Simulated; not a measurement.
Surface energy of the (111) surface of ScAl3 in its 1x1 cell (cut with top plane 3 Al + Sc, bottom plane 3 Al + Sc), outermost plane spacing 2.37 Å in the ideal cut, worked from total energies, which count from the potentials' own zero.

Computed with PBE (plane waves to 420 eV, PAW).

Set-up: 48 atoms, Al36Sc12, 26.1 Å thick at the start; mesh 8x8x1; 0.1 eV smearing; dipole correction on; all atoms relaxed; start symmetry kept, larger cells not searched; no spin, no spin-orbit, no U.

```csv
quantity,value
"slab, Al36Sc12",-44997.1643 eV
"bulk cell, Al3Sc, on the slab's in-plane mesh",-3750.1335 eV
area of one face,29.204 Å²
```

What surface energy follows, as the mean over the slab's two faces?

the slab holds N = 12 bulk cells, so E(slab) − N·E(bulk) = 4.438 eV. Divided by 2A = 58.41 Å² this is 76.0 meV/Å², and with 1 eV/Å² = 16.02 J/m², γ = 1.22 J/m².
